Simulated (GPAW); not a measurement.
GPAW 25.7.0, DFT, PBE, plane waves, PAW datasets of gpaw-data 1.0.1: Y2SO2 (from the phase in space group 164, mp-12894) (O2SY2), 5 atoms. Basis and mesh were picked for this test and aren't claimed converged.

```
Quantity                                                               Result
-------------------------------------------  --------------------------------
cell                                         3.79, 3.79, 6.60 Å; 90, 90, 120°
task                                                                      scf
mode.name                                                                  pw
mode.ecut                                                              500 eV
xc                                                                        PBE
k mesh                                                                  6×6×4
kpts.gamma                                                               true
occupations.name                                                  fermi-dirac
occupations.width                                                     0.02 eV
convergence.density (electrons an electron)                             1e-05
maxiter                                                                   150
parallel.kpt                                                                2
parallel.band                                                               1
parallel.domain                                                             1
parallel.sl_auto                                                        false
parallel.augment_grids                                                   true
eigensolver.name                                                dav (default)
eigensolver.niter                                                 2 (default)
mixer.method                                               separate (default)
convergence.eigenstates (eV² an electron)                     4e-08 (default)
convergence.energy (eV an electron)                          0.0005 (default)
k-points after symmetry                                                    76
bands                                                                      28
electrons                                                                  40
plane waves                                                              2110
coarse grid                                                          20*20*35
symmetry operations                                                         2
```

One run each.

All on 2 ranks. Base settings, kept where nothing else is said: mixer.beta = 0.05 (default), mixer.nmaxold = 5 (default), mixer.weight = 50 (default), mixer.backend = pulay (default). The settings tried:
- mixer.beta = 0.4, mixer.nmaxold = 8, mixer.backend = broyden
- mixer.nmaxold = 16, mixer.weight = 100
- mixer.beta = 0.1, mixer.nmaxold = 1
- the base settings
- mixer.beta = 0.6, mixer.nmaxold = 8, mixer.weight = 1
- mixer.beta = 0.4, mixer.nmaxold = 8, mixer.weight = 1
- mixer.beta = 0.2
- mixer.beta = 0.2, mixer.backend = broyden
- mixer.beta = 0.1
- mixer.beta = 0.1, mixer.nmaxold = 3, mixer.weight = 1
- mixer.backend = broyden
- mixer.beta = 0.02, mixer.weight = 100
- mixer.beta = 0.2, mixer.nmaxold = 8, mixer.weight = 10
- mixer.beta = 0.3, mixer.nmaxold = 3, mixer.weight = 1
- mixer.beta = 0.2, mixer.backend = fft

Name the extremes by SCF iterations: fewest, most, and any that don't converge.

Fewest SCF iterations, with those close behind: mixer.beta = 0.4, mixer.nmaxold = 8, mixer.weight = 1 (11); mixer.beta = 0.6, mixer.nmaxold = 8, mixer.weight = 1 (12); mixer.beta = 0.4, mixer.nmaxold = 8, mixer.backend = broyden (12); mixer.beta = 0.3, mixer.nmaxold = 3, mixer.weight = 1 (13). Most among those that reach the base run's result: mixer.beta = 0.1, mixer.nmaxold = 1 (89). All converged.

```tsv
setting	SCF iterations	end
mixer.beta = 0.4, mixer.nmaxold = 8, mixer.weight = 1	11	converged
mixer.beta = 0.6, mixer.nmaxold = 8, mixer.weight = 1	12	converged
mixer.beta = 0.4, mixer.nmaxold = 8, mixer.backend = broyden	12	converged
mixer.beta = 0.3, mixer.nmaxold = 3, mixer.weight = 1	13	converged
mixer.beta = 0.2, mixer.backend = fft	15	converged
mixer.beta = 0.2, mixer.nmaxold = 8, mixer.weight = 10	15	converged
mixer.beta = 0.2	16	converged
mixer.beta = 0.2, mixer.backend = broyden	20	converged
mixer.beta = 0.1	20	converged
mixer.nmaxold = 16, mixer.weight = 100	21	converged
the base settings	24	converged
mixer.beta = 0.1, mixer.nmaxold = 3, mixer.weight = 1	25	converged
mixer.backend = broyden	31	converged
mixer.beta = 0.02, mixer.weight = 100	38	converged
mixer.beta = 0.1, mixer.nmaxold = 1	89	converged
```
